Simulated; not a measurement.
**Response to strain in CsPbCl3**

The reference is CsPbCl3 in the cubic perovskite structure (space group Pm-3m, No. 221; a = 5.7356 Å). Axes: x, y, z lie along the cube axes.

Strains are applied to the cell and any free atomic positions relax; under biaxial strain the out-of-plane vector relaxes too.

The values are results of an electronic-structure code, PBE, PAW, cutoff 420 eV, no spin-orbit coupling, not measurements.

Notes on the quantities. pressure: mean of the normal stresses, compression positive.

| change | pressure | hole mass | band gap | volume per atom |
|---|---|---|---|---|
| base | 0.00 GPa | 0.22 mₑ (at R) | 2.21 eV | 37.74 Å³ |
| biaxial strain −2.50 %, plane normal [111], relaxed out of plane | ? | 0.19 mₑ along k, 0.22 mₑ across (at R) | 2.08 eV | 37.06 Å³ |
| biaxial strain −2.00 %, plane normal [111], relaxed out of plane | ? | 0.20 mₑ along k, 0.22 mₑ across (at R) | 2.10 eV | 37.20 Å³ |
| biaxial strain −1.50 %, plane normal [111], relaxed out of plane | 0.24 GPa | 0.20 mₑ along k, 0.22 mₑ across (at R) | 2.13 eV | 37.32 Å³ |
| biaxial strain −1.00 %, plane normal [111], relaxed out of plane | 0.16 GPa | – | 2.16 eV | 37.46 Å³ |
| biaxial strain −0.50 %, plane normal [111], relaxed out of plane | 0.08 GPa | 0.22 mₑ (at R) | 2.18 eV | 37.60 Å³ |

### Question
Fill in the withheld entries from the trend.

### Answer

- biaxial strain −2.50 %, plane normal [111], relaxed out of plane, pressure: 0.39 GPa
- biaxial strain −2.00 %, plane normal [111], relaxed out of plane, pressure: 0.31 GPa

With Pb present, leaving out spin-orbit coupling can change the band edges. Effective masses come from finite differences of ±0.01 Å⁻¹. Along k means along the line from Γ to the band edge. Whether these cells are dynamically stable was not tested. Many cubic perovskites are stable only at high temperature; tilts and polar distortions were not tested. This is not the structure that CsPbCl3 has at room temperature and ambient pressure.
